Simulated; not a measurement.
## Al2O3, pressure series

Base system: Al₂O₃ in the corundum structure (space group R-3c, No. 167).

```
Al2O3
1.0
    2.38689     1.37807     4.33822
   -2.38689     1.37807     4.33822
    0.00000    -2.75614     4.33822
Al O
4 6
Direct
  0.64792   0.64792   0.64792
  0.14792   0.14792   0.14792
  0.35208   0.35208   0.35208
  0.85208   0.85208   0.85208
  0.75000   0.44414   0.05586
  0.05586   0.75000   0.44414
  0.25000   0.55586   0.94414
  0.55586   0.94414   0.25000
  0.94414   0.25000   0.55586
  0.44414   0.05586   0.75000
```

Cell and atoms are relaxed at each pressure.

Computed with Kohn–Sham DFT with the PBEsol functional, run with PAW and 420 eV plane waves, scalar-relativistic without spin-orbit coupling.

| pressure (GPa) | volume per atom (Å³/atom) |
|---|---|
| -2 | 8.634 |
| -1 | ? |
| 0 | 8.562 |
| 0.9 | 8.530 |
| 4.5 | 8.410 |
| 9 | 8.270 |
| 15 | 8.100 |
| 22.5 | 7.908 |
| 30 | 7.736 |

Q: Fit the third-order Birch–Murnaghan form P(V) = (3B₀/2)[(V₀/V)^(7/3) − (V₀/V)^(5/3)]·[1 + (3/4)(B₀′ − 4)((V₀/V)^(2/3) − 1)] (squares taken in P) to the rows shown and predict the withheld row.

A: Least squares on the printed values gives V₀ = 8.562 Å³/atom, B₀ = 243 GPa, B₀′ = 3.9; this predicts 8.598 Å³/atom, and the run gives 8.598 Å³/atom, in agreement.

Load acts through the strain it causes; cell and atoms are relaxed under it. Whether these cells are dynamically stable was not tested. Competing high-pressure phases were not computed.
